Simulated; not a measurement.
Step 1 of the relaxation of Mg vacancy in Cu2Mg (Fd-3m), charge 0: positions (Å) and forces (eV/Å). All values below come from PBE, PAW (plane waves to 420 eV). 5×5×5 Γ-centred k-points, no spin polarisation. The relaxation began from host sites. No random moves were made, so the site's symmetry is held.

```
47
Lattice="0.0000 7.0427 7.0427 7.0427 0.0000 7.0427 7.0427 7.0427 0.0000" Properties=species:S:1:pos:R:3:forces:R:3 pbc="T T T"
Mg     5.2820     5.2820     5.2820   -0.1988   -0.1988   -0.1988
Cu     2.6410     0.8803     2.6410   -0.0479   -0.0709   -0.0479
Cu     0.8803     0.8803     0.8803    0.0347    0.0347    0.0347
Cu     0.8803     2.6410     2.6410   -0.0709   -0.0479   -0.0479
Cu     2.6410     2.6410     0.8803   -0.0479   -0.0479   -0.0709
Mg     7.0427     7.0427     3.5214    0.0000    0.0000    0.0206
Mg     8.8034     8.8034     5.2820    0.1988    0.1988   -0.1988
Cu     6.1624     4.4017     2.6410    0.0709    0.0479   -0.0479
Cu     4.4017     4.4017     0.8803    0.0479    0.0479   -0.0709
Cu     4.4017     6.1624     2.6410    0.0479    0.0709   -0.0479
Cu     6.1624     6.1624     0.8803   -0.0347   -0.0347    0.0347
Mg     7.0427     3.5214     7.0427    0.0000    0.0206    0.0000
Mg     8.8034     5.2820     8.8034    0.1988   -0.1988    0.1988
Cu     6.1624     0.8803     6.1624   -0.0347    0.0347   -0.0347
Cu     4.4017     0.8803     4.4017    0.0479   -0.0709    0.0479
Cu     4.4017     2.6410     6.1624    0.0479   -0.0479    0.0709
Cu     6.1624     2.6410     4.4017    0.0709   -0.0479    0.0479
Mg    10.5641     7.0427     7.0427   -0.0206    0.0000    0.0000
Mg    12.3248     8.8034     8.8034   -0.0160    0.0160    0.0160
Cu     9.6837     4.4017     6.1624    0.0031   -0.0031    0.0445
Cu     7.9231     4.4017     4.4017   -0.0445   -0.0031   -0.0031
Cu     7.9231     6.1624     6.1624   -0.0007    0.0007    0.0007
Cu     9.6837     6.1624     4.4017    0.0031    0.0445   -0.0031
Mg     3.5214     7.0427     7.0427    0.0206    0.0000    0.0000
Mg     5.2820     8.8034     8.8034   -0.1988    0.1988    0.1988
Cu     2.6410     4.4017     6.1624   -0.0479    0.0479    0.0709
Cu     0.8803     4.4017     4.4017   -0.0709    0.0479    0.0479
Cu     0.8803     6.1624     6.1624    0.0347   -0.0347   -0.0347
Cu     2.6410     6.1624     4.4017   -0.0479    0.0709    0.0479
Mg     7.0427    10.5641     7.0427    0.0000   -0.0206    0.0000
Mg     8.8034    12.3248     8.8034    0.0160   -0.0160    0.0160
Cu     6.1624     7.9231     6.1624    0.0007   -0.0007    0.0007
Cu     4.4017     7.9231     4.4017   -0.0031   -0.0445   -0.0031
Cu     4.4017     9.6837     6.1624   -0.0031    0.0031    0.0445
Cu     6.1624     9.6837     4.4017    0.0445    0.0031   -0.0031
Mg     7.0427     7.0427    10.5641    0.0000    0.0000   -0.0206
Mg     8.8034     8.8034    12.3248    0.0160    0.0160   -0.0160
Cu     6.1624     4.4017     9.6837    0.0445   -0.0031    0.0031
Cu     4.4017     4.4017     7.9231   -0.0031   -0.0031   -0.0445
Cu     4.4017     6.1624     9.6837   -0.0031    0.0445    0.0031
Cu     6.1624     6.1624     7.9231    0.0007    0.0007   -0.0007
Mg    10.5641    10.5641    10.5641    0.0000    0.0000    0.0000
Mg    12.3248    12.3248    12.3248   -0.0160   -0.0160   -0.0160
Cu     9.6837     7.9231     9.6837    0.0031   -0.0445    0.0031
Cu     7.9231     7.9231     7.9231   -0.0007   -0.0007   -0.0007
Cu     7.9231     9.6837     9.6837   -0.0445    0.0031    0.0031
Cu     9.6837     9.6837     7.9231    0.0031    0.0031   -0.0445
```

The cell's energy here lies 0.16 eV above the relaxed end, reached after 4 steps.
